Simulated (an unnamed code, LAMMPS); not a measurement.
Crystalline C, 1000 atoms, one frame of classical dynamics at 600 K, cell scaled from the potential's lattice parameter to the PBE one and held. Cell 17.86 × 17.86 × 17.86 Å, C1000, 1000 atoms. Prepared with Erhart-Albe potential (SiC_Erhart-Albe.tersoff) (LAMMPS): 30 ps at 600 K at fixed volume, last frame. 

Basis: localised support functions (accuracy medium) on a full density matrix. k-points: zone centre alone; occupations: Fermi-Dirac, 0.052 eV; spin polarisation not allowed. Spin-orbit coupling is left out.

Task: What bonding does PBE, support functions at accuracy medium on the grid of 420 eV (unnamed code) give?

Result: 
- coordination (neighbours within 1.810 Å) = 100.0 % 4-fold
- C-C bonds, mean ± spread = 1.548 ± 0.037 Å
- bond angles, mean ± spread = 109.4° ± 2.4°
- pressure (static part) = 1.83 GPa
